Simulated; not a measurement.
A junction of Si and AlP (zinc blende or diamond type) with the (110) plane, the lattice of Si, an extra in-plane strain of -1 %, plain interfaces has a valence offset of -1.04 eV and a conduction offset of +0.01 eV (AlP less Si; cell of 7/7 layers).

Plane-wave PAW runs of the program at 420 eV without spin–orbit coupling: superlattices relaxed at PBE give the line-up of the potential, and HSE06 the edges of the strained bulks, on coarser meshes and at the points of PBE's edges. Conduction edges are the lowest valleys, and lattices are PBE's, which mostly lie over measured ones. Materials are held in the type named, stable or not, and perovskites are cubic and untilted by symmetry.

The pair is picked from cases where an offset moves by 0.05 eV or more; larger jumps than 0.2 eV per 1 % of strain, or 0.6 eV, are left out as doubtful line-ups.

Question: How do they change on going to an extra in-plane strain of +1 %, all else kept?

Answer: The valence offset moves by -0.07 eV to -1.11 eV, and the conduction offset moves by +0.08 eV to +0.09 eV.
